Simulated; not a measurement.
The parent structure is a hypothetical form of B (space group Cmce, No. 64), not one of the icosahedral forms that boron takes at ambient pressure.

```yaml
crystal:
  lattice:
    - [1.46896, -2.66222, 0.00000]
    - [1.46896, 2.66222, 0.00000]
    - [0.00000, 0.00000, 3.26387]
  atoms:
    - { symbol: B, position: [0.34406, 0.65594, 0.59016] }
    - { symbol: B, position: [0.65594, 0.34406, 0.40984] }
    - { symbol: B, position: [0.84406, 0.15594, 0.90984] }
    - { symbol: B, position: [0.15594, 0.84406, 0.09016] }
```

Cartesian axes are those of the cell as printed.

Calculations: PBE (PAW; 420 eV plane waves; without spin-orbit coupling).

Base values:

Space group: Cmce (No. 64)
Pressure: 0.0 GPa
Shortest interatomic distance: 1.762 Å
Band gap: zero

It is then changed as follows: tensor shear ε_xz = +0.62 % (engineering shear γ = 0.0124), atoms relaxed at fixed cell.

Question: What does the calculation give for the energy relative to the base after the change?

Answer: The energy grows by 1.1 meV/atom.

Question: Predict the new space group.

Answer: The space group changes from Cmce (No. 64) to C2/c (No. 15).

Question: Estimate the effect on the pressure.

Answer: The pressure is still 0.0 GPa.

Question: What does the calculation give for the shortest interatomic distance after the change?

Answer: The shortest interatomic distance remains 1.762 Å.

Question: Predict the new band gap.

Answer: The band gap stays zero.

For a metal the k-mesh used (13 × 13 × 10) is rough: anisotropic stresses are uncertain by several tenths of a GPa, and small strain energies follow. No symmetry-breaking start was tried, so stability is untested.
